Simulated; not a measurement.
Structure of amorphous silicon oxide (Si$_{24}$O$_{47}$) (periodic cell):

```
O47Si24
1.0
   10.40314    -0.31777    -0.03448
   -0.31777    10.06205     0.11514
   -0.03448     0.11514    10.40900
Si O
24 47
Direct
  0.55164   0.30337   0.16700
  0.74032   0.86567   0.98976
  0.50590   0.11083   0.40431
  0.65979   0.63110   0.84135
  0.89429   0.77594   0.20116
  0.46329   0.83498   0.40378
  0.20432   0.39604   0.41125
  0.12574   0.65085   0.07248
  0.77938   0.48292   0.21930
  0.90052   0.67123   0.64687
  0.99079   0.37251   0.07547
  0.88159   0.05947   0.83177
  0.14222   0.22499   0.88269
  0.90863   0.40581   0.48030
  0.94901   0.91837   0.46440
  0.66107   0.12983   0.97463
  0.17595   0.65551   0.77222
  0.77698   0.13385   0.55571
  0.22601   0.99497   0.40564
  0.43742   0.71337   0.66922
  0.29907   0.68234   0.30198
  0.15929   0.19958   0.18951
  0.50880   0.35061   0.89298
  0.32739   0.43919   0.66595
  0.02754   0.33424   0.93227
  0.10279   0.96399   0.49924
  0.84906   0.90384   0.88066
  0.01171   0.25117   0.18231
  0.25035   0.70658   0.15928
  0.20232   0.18129   0.04295
  0.61405   0.47792   0.87625
  0.95900   0.84462   0.32761
  0.78014   0.63647   0.74231
  0.88389   0.81116   0.56749
  0.29276   0.83926   0.38138
  0.40495   0.36381   0.77799
  0.45855   0.34478   0.04489
  0.05657   0.37206   0.45564
  0.03347   0.09602   0.83133
  0.83643   0.28664   0.56493
  0.53429   0.96529   0.33819
  0.17806   0.05697   0.27082
  0.62349   0.13724   0.50759
  0.80130   0.88089   0.13413
  0.35752   0.07237   0.46396
  0.42430   0.56456   0.61107
  0.03665   0.69533   0.72191
  0.83274   0.40708   0.34508
  0.23656   0.31086   0.28585
  0.62558   0.44302   0.21011
  0.20118   0.50665   0.72294
  0.62367   0.96849   0.97846
  0.84731   0.42928   0.09098
  0.09047   0.49948   0.12037
  0.85927   0.04609   0.45581
  0.90591   0.54866   0.54865
  0.29272   0.35547   0.53577
  0.81118   0.15240   0.93498
  0.69627   0.70841   0.97392
  0.17628   0.66460   0.92706
  0.49060   0.22957   0.29829
  0.54353   0.71698   0.78249
  0.00803   0.74433   0.10114
  0.79648   0.06855   0.69718
  0.80780   0.64142   0.24071
  0.57251   0.20863   0.87178
  0.45688   0.69874   0.32041
  0.49197   0.81745   0.55441
  0.29612   0.75554   0.71675
  0.64628   0.19278   0.11640
  0.23145   0.55915   0.38001
```

Methods: PBE, scalar-relativistic without spin-orbit coupling; r2SCAN, scalar-relativistic without spin-orbit coupling; HSE06, scalar-relativistic without spin-orbit coupling; PBE0, scalar-relativistic without spin-orbit coupling. Neutral PBE cell, which sets geometry, pressure and energy: sampling: a 2×2×2 Γ-centred mesh; Fermi-Dirac width 0.02 eV; no spin polarisation. The usual formal charges leave 2 electrons over, so the level spacing at the Fermi energy parts defect or band states and needn't be the band gap. Exact exchange is cut at the faces of this 10 Å cell, which leaves hybrid gaps a finite-size error.

The cell was made by melting and quenching with the CHGNet potential and then relaxed with DFT. O atoms were pushed apart during the dynamics, to hinder bonds among them. The hot cell started wider than the set density and was brought back towards it in steps. It is the lowest in DFT energy of 2 quenches. It is a model cell: composition and starting density were chosen by hand, and all elements were melted together. No dispersion term was used. The quench was far faster than any real one, so the model tends to hold more defects than a real film. Values belong to this one cell and scatter from quench to quench. Volume and shape were free in the relaxation.

**Question.** Give the pressure, the energy against reference phases and the spacing of the highest filled and lowest empty levels.

**Answer.** 
The pressure on a 2×2×2 Γ-centred mesh is 0.01 GPa and the largest force and stress component on that mesh (the relaxation ran on the zone centre alone) comes out as 0.17 eV/Å and 0.0 GPa. The energy relative to alpha cristobalite + silicon (lowest mix at this level among the phases computed, not always the ambient ones) is 0.123 eV/atom, the level spacing at the Fermi energy on a 2×2×2 Γ-centred mesh (PBE) is 1.46 eV and the level spacing at the Fermi energy at the zone centre (PBE) is 1.63 eV. The level spacing at the Fermi energy at the zone centre (r2SCAN) comes out as 1.93 eV and the level spacing at the Fermi energy at the zone centre (HSE06) is 2.57 eV. The level spacing at the Fermi energy at the zone centre (PBE0) is 3.32 eV and the distance between the nearest levels spread over more than a fifth of the atoms or a third of the atoms of their main element (six at least) (PBE, zone centre) comes out as 5.25 eV.

**Question.** At PBE and the zone centre, how localised are the states just below and above the Fermi level (participation number: the atoms over which a state spreads)?

**Answer.** The highest filled state is spread over 2.8 atoms' worth, largest on Si13, with weights by element (charge in smoothed Voronoi cells) Si 0.64, O 0.36. The lowest empty state is spread over 39.1 atoms' worth, largest on Si21, with weights by element (charge in smoothed Voronoi cells) O 0.67, Si 0.33.

At PBE the levels at the filled edge of the gap are localised (band-tail or defect states), and the nearest spread-out levels lie 5.3 eV apart at the zone centre.

Cut-offs for bonds: Si-Si 2.60 Å, Si-O 1.98 Å, O-O 1.58 Å. Two cations that share two anions don't count as bonded, nor two that share one unless they lie closer than Si-Si 2.38 Å.

Added carriers, by PBE, scalar-relativistic without spin-orbit coupling on the zone centre alone. Charged cells keep the cell fixed and stand in a uniform background, with no image correction, at a width of 0.01 eV; where the count is odd the moment is locked at 1 μB, unless the neutral cell bore moments. Each starts from the undistorted neutral geometry alone. PBE's self-interaction favours spread-out carriers, so it can miss traps that a hybrid finds.

**Question.** What happens at PBE when the cell takes an extra electron and the atoms relax?

**Answer.** Relaxation lowers the charged cell by 1.89 eV. The largest moves are Si6 0.93 Å, O35 0.49 Å, Si21 0.18 Å, O26 0.18 Å. Bonds broken: Si6-O35. The distortion centres on Si6, far from Si13, whose localised state was already filled in the neutral cell. Made neutral again at that geometry, the cell lies +1.10 eV from the neutral start (a closed shell was imposed there, with levels 0.08 eV apart, so this is an upper bound).

**Question.** What happens at PBE when the cell takes a hole and the atoms relax?

**Answer.** Relaxation lowers the charged cell by 1.01 eV. The largest moves are Si13 0.29 Å, O36 0.19 Å, O31 0.13 Å, O46 0.10 Å. The level that was emptied spreads over 3.9 atoms' worth, most on Si13 (weight 0.48): a localised (trapped) carrier, which neighbours of that atom can share. No bond crosses its cut-off with a change of over 0.15 Å. Made neutral again at that geometry, the cell lies +0.66 eV from the neutral start.

A PBE run started with 1 μB on atoms that lack a bond or may hold spare charge lost its moments; other starts weren't tried.
